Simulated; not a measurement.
Consider this model of amorphous hafnia (Hf18O35). The frame is taken from the quench, at a set temperature of 300 K (mean kinetic temperature of the stretch 352 K), run with the CHGNet potential and a short-range wall. O atoms were pushed apart under 1.9 Å during the dynamics, to hinder bonds among them. The volume is set by the preparation, not predicted. It is a model cell: composition and starting density were chosen by hand, and all elements were melted together. Formal charges leave 2 electrons over. The stretch lasted under a few ps.

```yaml
crystal:
  lattice:
    - [8.81895, 0.00000, 0.00000]
    - [0.00000, 8.81895, 0.00000]
    - [0.00000, 0.00000, 8.81895]
  atoms:
    - { symbol: Hf, position: [0.71900, 0.02348, 0.15482] }
    - { symbol: Hf, position: [0.81493, 0.39812, 0.89880] }
    - { symbol: Hf, position: [0.60121, 0.51454, 0.59979] }
    - { symbol: Hf, position: [0.10200, 0.99478, 0.39105] }
    - { symbol: Hf, position: [0.06574, 0.70328, 0.04955] }
    - { symbol: Hf, position: [0.94341, 0.61662, 0.63721] }
    - { symbol: Hf, position: [0.31107, 0.97347, 0.06072] }
    - { symbol: Hf, position: [0.51845, 0.15020, 0.71852] }
    - { symbol: Hf, position: [0.61479, 0.81092, 0.82741] }
    - { symbol: Hf, position: [0.39014, 0.23040, 0.35827] }
    - { symbol: Hf, position: [0.80770, 0.22629, 0.47889] }
    - { symbol: Hf, position: [0.54478, 0.86977, 0.43335] }
    - { symbol: Hf, position: [0.92380, 0.02562, 0.83583] }
    - { symbol: Hf, position: [0.17988, 0.31913, 0.64165] }
    - { symbol: Hf, position: [0.38726, 0.50507, 0.97613] }
    - { symbol: Hf, position: [0.24957, 0.76127, 0.69530] }
    - { symbol: Hf, position: [0.66253, 0.52625, 0.19848] }
    - { symbol: Hf, position: [0.29779, 0.56868, 0.34185] }
    - { symbol: O, position: [0.85001, 0.17994, 0.99593] }
    - { symbol: O, position: [0.50893, 0.02432, 0.96059] }
    - { symbol: O, position: [0.23019, 0.13151, 0.23231] }
    - { symbol: O, position: [0.17510, 0.56923, 0.60609] }
    - { symbol: O, position: [0.43028, 0.34452, 0.55992] }
    - { symbol: O, position: [0.98050, 0.16010, 0.61809] }
    - { symbol: O, position: [0.18931, 0.38355, 0.41979] }
    - { symbol: O, position: [0.32495, 0.34069, 0.82785] }
    - { symbol: O, position: [0.70320, 0.01065, 0.73506] }
    - { symbol: O, position: [0.80709, 0.88565, 0.97178] }
    - { symbol: O, position: [0.14355, 0.84525, 0.20924] }
    - { symbol: O, position: [0.25985, 0.12920, 0.52817] }
    - { symbol: O, position: [0.42101, 0.40935, 0.20542] }
    - { symbol: O, position: [0.04520, 0.84325, 0.55879] }
    - { symbol: O, position: [0.82067, 0.47886, 0.48854] }
    - { symbol: O, position: [0.89069, 0.07318, 0.31472] }
    - { symbol: O, position: [0.32390, 0.78784, 0.44115] }
    - { symbol: O, position: [0.28751, 0.75726, 0.95430] }
    - { symbol: O, position: [0.99951, 0.41454, 0.76918] }
    - { symbol: O, position: [0.02905, 0.71977, 0.82451] }
    - { symbol: O, position: [0.69305, 0.31005, 0.69646] }
    - { symbol: O, position: [0.44516, 0.61568, 0.74255] }
    - { symbol: O, position: [0.55104, 0.66740, 0.04191] }
    - { symbol: O, position: [0.19849, 0.53538, 0.13710] }
    - { symbol: O, position: [0.70165, 0.83091, 0.27015] }
    - { symbol: O, position: [0.14047, 0.02352, 0.90326] }
    - { symbol: O, position: [0.59992, 0.39357, 0.98236] }
    - { symbol: O, position: [0.69827, 0.31214, 0.28155] }
    - { symbol: O, position: [0.48808, 0.03268, 0.24501] }
    - { symbol: O, position: [0.68075, 0.75145, 0.58204] }
    - { symbol: O, position: [0.74956, 0.60747, 0.78461] }
    - { symbol: O, position: [0.51757, 0.58157, 0.38610] }
    - { symbol: O, position: [0.87391, 0.54776, 0.08674] }
    - { symbol: O, position: [0.59259, 0.11276, 0.50509] }
    - { symbol: O, position: [0.43133, 0.90556, 0.69096] }
```

Method: PBE, scalar-relativistic without spin-orbit coupling (plane waves to 420 eV, PAW). Sampling: the zone centre alone; Fermi-Dirac width 0.02 eV; no spin polarisation.

### Question
What static pressure (without the ions' kinetic part) does the frame have on this sampling and cutoff?

### Answer
-2.34 GPa

### Question
Which atoms bear the largest forces, and how large is the r.m.s. force component?

### Answer
O50 (2.70 eV/Å along [0.84, 0.46, 0.28]), Hf11 (2.66 eV/Å along [-0.62, 0.74, -0.28]), Hf18 (2.56 eV/Å along [-0.97, -0.19, 0.15]), O52 (2.21 eV/Å along [0.03, -0.52, -0.85]), O30 (2.18 eV/Å along [-0.10, -0.99, 0.04]), Hf5 (2.15 eV/Å along [-0.64, -0.74, -0.20]), Hf2 (2.01 eV/Å along [-0.23, -0.07, 0.97]), O21 (1.93 eV/Å along [-0.69, -0.65, -0.32]). The r.m.s. component is 0.79 eV/Å.
